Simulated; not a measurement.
A structure of (AlN)4/(GaN)4 wurtzite (11-20) superlattice on AlN off equilibrium:

```yaml
crystal:
  lattice:
    - [5.42176, 0.00000, 0.00000]
    - [0.00000, 5.01815, 0.00000]
    - [0.00000, 0.00000, 12.85857]
  atoms:
    - { symbol: Al, position: [0.00000, 0.00000, 0.00000] }
    - { symbol: N, position: [0.00000, 0.37600, 0.00000] }
    - { symbol: Al, position: [0.66667, 0.50000, 0.00000] }
    - { symbol: N, position: [0.66667, 0.87600, 0.00000] }
    - { symbol: Al, position: [0.50000, 0.00000, 0.12172] }
    - { symbol: N, position: [0.50000, 0.37600, 0.12172] }
    - { symbol: Al, position: [0.16667, 0.50000, 0.12172] }
    - { symbol: N, position: [0.16667, 0.87600, 0.12172] }
    - { symbol: Al, position: [0.00000, 0.00000, 0.24344] }
    - { symbol: N, position: [0.00000, 0.37600, 0.24344] }
    - { symbol: Al, position: [0.66667, 0.50000, 0.24344] }
    - { symbol: N, position: [0.66667, 0.87600, 0.24344] }
    - { symbol: Al, position: [0.50000, 0.00000, 0.36515] }
    - { symbol: N, position: [0.50000, 0.37600, 0.36515] }
    - { symbol: Al, position: [0.16667, 0.50000, 0.36515] }
    - { symbol: N, position: [0.16667, 0.87600, 0.36515] }
    - { symbol: Ga, position: [0.00000, 0.00000, 0.49015] }
    - { symbol: N, position: [0.00000, 0.37600, 0.49015] }
    - { symbol: Ga, position: [0.66667, 0.50000, 0.49015] }
    - { symbol: N, position: [0.66667, 0.87600, 0.49015] }
    - { symbol: Ga, position: [0.50000, 0.00000, 0.61843] }
    - { symbol: N, position: [0.50000, 0.37600, 0.61843] }
    - { symbol: Ga, position: [0.16667, 0.50000, 0.61843] }
    - { symbol: N, position: [0.16667, 0.87600, 0.61843] }
    - { symbol: Ga, position: [0.00000, 0.00000, 0.74672] }
    - { symbol: N, position: [0.00000, 0.37600, 0.74672] }
    - { symbol: Ga, position: [0.66667, 0.50000, 0.74672] }
    - { symbol: N, position: [0.66667, 0.87600, 0.74672] }
    - { symbol: Ga, position: [0.50000, 0.00000, 0.87500] }
    - { symbol: N, position: [0.50000, 0.37600, 0.87500] }
    - { symbol: Ga, position: [0.16667, 0.50000, 0.87500] }
    - { symbol: N, position: [0.16667, 0.87600, 0.87500] }
```

All values below come from PBE (plane waves to 420 eV, PAW). Spin–orbit coupling is left out. Its k-point mesh 5×5×2, Fermi–Dirac width 0.01 eV.

Problem. What forces act on the atoms (eV/Å, in the order given), and what is the pressure?

Solution. 
```tsv
atom	Fx	Fy	Fz
Al1	0.065	-0.380	-0.430
N2	-0.375	0.014	0.454
Al3	-0.065	-0.380	-0.430
N4	0.375	0.014	0.454
Al5	-0.018	-0.344	-0.073
N6	-0.015	0.335	-0.036
Al7	0.018	-0.344	-0.073
N8	0.015	0.335	-0.036
Al9	-0.018	-0.344	0.073
N10	-0.015	0.335	0.036
Al11	0.018	-0.344	0.073
N12	0.015	0.335	0.036
Al13	0.065	-0.380	0.430
N14	-0.375	0.014	-0.454
Al15	-0.065	-0.380	0.430
N16	0.375	0.014	-0.454
Ga17	0.357	-0.546	0.444
N18	0.880	0.918	-0.398
Ga19	-0.357	-0.546	0.444
N20	-0.880	0.918	-0.398
Ga21	0.482	-0.614	0.059
N22	0.557	0.618	0.026
Ga23	-0.482	-0.614	0.059
N24	-0.557	0.618	0.026
Ga25	0.482	-0.614	-0.059
N26	0.557	0.618	-0.026
Ga27	-0.482	-0.614	-0.059
N28	-0.557	0.618	-0.026
Ga29	0.357	-0.546	-0.444
N30	0.880	0.918	0.398
Ga31	-0.357	-0.546	-0.444
N32	-0.880	0.918	0.398
```

Pressure: 5.15 GPa.
